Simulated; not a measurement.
A self-consistent single point of Cl₂ (P1, 4 atoms in the cell) with the unnamed code.

Method of the run: HSE06, PAW files made with PBE (plane waves; the unnamed code).

```
Cl2
1.0
    3.26421    -2.05747     0.00000
    3.26421     2.05747     0.00000
    0.00000     0.00000     8.40240
Cl
4
Cartesian
  3.26591  -1.69079   5.16354
  3.29865   1.65195   3.30718
  3.23835  -0.36790   0.81731
  3.25391   0.40674   7.51677
```

Reference input (self-consistent single point, DFT, PBE0, plane waves, PAW files made with PBE): basis.ecutwfc = 30.9 Ry; kpoints.mp_grid.grid = 4 4 2; hamiltonian.xc = pbe0; hamiltonian.pseudopotentials = {kind: paw} (the program's default PAW files); scf.occupations.method = gaussian; scf.occupations.width = 0.0007 Ry. This run's input differs from it in these lines:

Unnamed-code input:
```diff
@@ -15,3 +15,3 @@
 hamiltonian:
-  xc: pbe0
+  xc: hse06
   pseudopotentials: { paw: { folder: ./paw }, kind: paw }
```

Output, abridged:

```
   [... inner SCF lines left out ...]
SCF 1 stopped early in 5 iterations: F = -4317.659687 eV  dr2 = 4.63e-4
Functional: x = pbe(κ = 0.804, μ = 0.2195149727645171) + 0.25 (exact − pbe) at short range (hse, ω = 0.20786987370883472 Å⁻¹), c = pbe(β = 0.06672455060314922); HSE06 as pw.x's `hse` composes it (authors' and Libxc's form: `xc: wpbeh`)
Exchange kernel: α = 0.2500, screened, ω = 0.2079 Å⁻¹, Wigner–Seitz truncation, v(0) = 1031.7190 eV·Å³, q-mesh 4×4×2, nearest image of the exchange supercell L = 15.43 Å, pair-density grid 15×15×32, without the augmentation charges, whose exchange [...]
SCF 2 stopped early in 6 iterations: F = -4320.123859 eV  dr2 = 1.30e-6
hybrid outer 1: dexx = +9.434e-3 eV, tail = 1.57e-5 eV
Exchange kernel: α = 0.2500, screened, ω = 0.2079 Å⁻¹, Wigner–Seitz truncation, v(0) = 1031.7190 eV·Å³, q-mesh 4×4×2, nearest image of the exchange supercell L = 15.43 Å, pair-density grid 15×15×32, without the augmentation charges, whose exchange [...]
SCF 3 converged in 5 iterations: F = -4320.123712 eV  dr2 = 4.22e-10
hybrid outer 2: dexx = +2.057e-7 eV, tail = 5.43e-9 eV, Δε = 1.08e-3 eV (about 2.11e-5 eV left of the loop's levels), ΔF = 9.57e-3 eV/Å (tail 9.09e-4)
hybrid SCF converged: 2 outer / 11 inner (+5 warm-up), last move |dexx| = 2.06e-7 eV, tail = 5.43e-9 eV
Stability not checked (fock_operator)
Free energy (F): -4320.123712 eV
Frozen-core exchange: fock
Internal energy: -4320.123712 eV  (E = F + TS)
E sigma→0 (E₀):  -4320.123712 eV
Fermi energy:    1.901408 eV
--- Forces (eV/Å), atoms counted from 1 ---
  atom   1  Cl     0.01478876    -0.05377013    -0.57694644
  atom   2  Cl    -0.01701467     0.07572095     0.47483743
  atom   3  Cl    -0.01885353    -1.31995045     2.80313086
  atom   4  Cl     0.02108907     1.29795147    -2.70103474
--- Stress (GPa, compression-positive) ---
        0.922883       0.034562      -0.035890
        0.034562       2.366954      -3.670174
       -0.035890      -3.670174       7.099068
  P = ⅓ Tr σ = 3.4630 GPa (34.630 kbar)
  The stress holds the Pulay correction. Without it, at fixed plane waves, as pw.x and ABINIT print it: P = 3.4497 GPa
```

The run converged, with 16 iterations in all over 3 SCF loops. Against the reference run the pressure hardly changes (3.41 to 3.46 GPa), the largest force goes from 3.077 to 3.098 eV/Å and the gap on the mesh goes from 4.609 to 3.837 eV.

The starting cell comes from a database of computed structures (which also holds hypothetical and non-ambient phases and stackings), without a prior relaxation at this level. Its atoms were displaced at random from the sites of space group no. 64. The pressure of about 3 GPa comes in good part from the displaced atoms, which squeeze one Cl–Cl bond, so it doesn't show by itself how far the cell is from its equilibrium volume. Forces in this geometry exceed 1 eV/Å. The unnamed code's pressure includes its estimate of the finite-basis (Pulay) stress.

Cost on one core of a shared machine: roughly 90 s.
